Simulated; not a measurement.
# AlAs, pressure series

Base system: AlAs in the wurtzite structure (space group P6_3mc, No. 186; a model cell, its experimental status unchecked).

```xyz
4
Lattice="4.0033 0.0000 0.0000 -2.0017 3.4670 0.0000 0.0000 0.0000 6.5805" Properties=species:S:1:pos:R:3 pbc="T T T"
Al     2.0017     1.1557     6.5795
Al     0.0000     2.3113     3.2892
As     2.0017     1.1557     4.1152
As     0.0000     2.3113     0.8249
```

Cell and atoms are relaxed at each pressure.

All numbers come from PBEsol (plane waves to 420 eV, PAW, scalar-relativistic without spin-orbit coupling), earlier PAW set.

| variant | smallest direct gap | shortest interatomic distance | density | band gap |
|---|---|---|---|---|
| base | 1.72 eV | 2.454 Å | 3.71 g/cm³ | 1.64 eV |
| pressure −2 GPa | 1.62 eV | 2.479 Å | 3.60 g/cm³ | … |
| pressure −1 GPa | 1.67 eV | 2.466 Å | 3.65 g/cm³ | 1.63 eV |
| pressure 1.8 GPa | 1.80 eV | 2.435 Å | 3.79 g/cm³ | 1.65 eV |
| pressure 4.2 GPa | 1.90 eV | 2.412 Å | 3.90 g/cm³ | 1.63 eV |
| pressure 9 GPa | 2.07 eV | 2.374 Å | 4.10 g/cm³ | 1.59 eV |
| pressure 18 GPa | 2.33 eV | 2.317 Å | 4.41 g/cm³ | 1.52 eV |
| pressure 30 GPa | 2.58 eV | 2.261 Å | 4.75 g/cm³ | 1.29 eV |
| pressure 45 GPa | 2.57 eV | 2.207 Å | 5.11 g/cm³ | 0.94 eV |
| pressure 60 GPa | 2.59 eV | … | 5.43 g/cm³ | 0.52 eV |

Problem. Some entries are withheld; estimate them.

Solution. 
- pressure −2 GPa, band gap: 1.62 eV
- pressure 60 GPa, shortest interatomic distance: 2.160 Å

Load acts through the strain it causes; cell and atoms are relaxed under it. No phonon test of stability was made. Competing high-pressure phases were not computed. This is not the structure that AlAs has at room temperature and ambient pressure.

The program is a code for electronic structure.
